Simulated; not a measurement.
Base system: LaFeAsO (space group P4/nmm, No. 129; a = 3.966 Å, c = 8.476 Å; non-magnetic). Axes: x, y, z lie along a, b, c of the conventional cell.

Method: PBEsol, PAW, 420 eV (without spin-orbit coupling).

Modification: the cell is scaled by 0.9736 in all directions; the atoms relax in the strained cell.

Task: Predict the stress tensor and what it implies for the stiffness.

Result: Stress of the strained cell less that of the base (GPa, compression positive):
```
   10.9     0.0     0.0
    0.0    10.9     0.0
    0.0     0.0     9.0
```

Then B = −ΔP/(ΔV/V₀) with ΔV/V₀ = -0.0771 gives secant stiffness values (nonlinear terms included at this strain): B (at held cell shape, above the free-shape value) ≈ 133 GPa.

As a check, the harmonic strain energy −½ V₀ Δσ:ε is 42 meV/atom; the computed energy rise is 38 meV/atom.

Stability against distortions was not tested. Seeded moments were not kept for the base. No Hubbard U is applied and the magnetic state is the run's own (LaFeAsO not spin-polarised; LaFeAsO non-magnetic); other magnetic orders, which need larger cells, were not tried and can change the gap. The base started in P2_1/c and relaxed to P4/nmm at this level. All final runs are without spin polarisation.
